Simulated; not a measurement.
# A computed series for GeO2: pressure series

Base system: GeO2 (space group P3_121, No. 152).

```
GeO2
1.0
    5.09253     0.00000     0.00000
   -2.54627     4.41026     0.00000
    0.00000     0.00000     5.76858
Ge O
3 6
Direct
  0.45560   0.00000   0.83333
  0.00000   0.45560   0.16667
  0.54440   0.54440   0.50000
  0.39724   0.29827   0.74197
  0.70173   0.09897   0.07530
  0.90103   0.60276   0.40863
  0.09897   0.70173   0.92470
  0.29827   0.39724   0.25803
  0.60276   0.90103   0.59137
```

Cell and atoms are relaxed at each pressure.

Method: PBE, PAW, 420 eV (without spin-orbit coupling), earlier PAW set.

Computed cases, in order: pressure −2 GPa; pressure −1 GPa; 0 GPa (base); pressure 18 GPa; pressure 30 GPa; pressure 45 GPa; pressure 60 GPa.

**Question.** Between which two neighbouring cases does the gap turn between direct and indirect?

**Answer.** Between pressure 30 GPa (3.21 eV, indirect, k = (0.125, 0.125, 0) in the run's primitive reciprocal basis → Γ) and pressure 45 GPa (3.03 eV, direct at Γ). The whole series: pressure −2 GPa: 3.09 eV, indirect, K → Γ; pressure −1 GPa: 3.16 eV, indirect, K → Γ; 0 GPa (base): 3.21 eV, indirect, K → Γ; pressure 18 GPa: 3.31 eV, indirect, k = (0.125, 1/4, 0) in the run's primitive reciprocal basis → Γ; pressure 30 GPa: 3.21 eV, indirect, k = (0.125, 0.125, 0) in the run's primitive reciprocal basis → Γ; pressure 45 GPa: 3.03 eV, direct at Γ; pressure 60 GPa: 2.82 eV, direct at Γ.

The runs use a Γ-centred 8×8×6 k-mesh. A band edge that lies between sampled k-points is missed, so a valence-band maximum slightly off Γ can pass for a direct gap, and the turn holds only to that sampling. Load acts through the strain it causes; cell and atoms are relaxed under it. Stability against distortions was not tested. No other phases were tried under pressure.
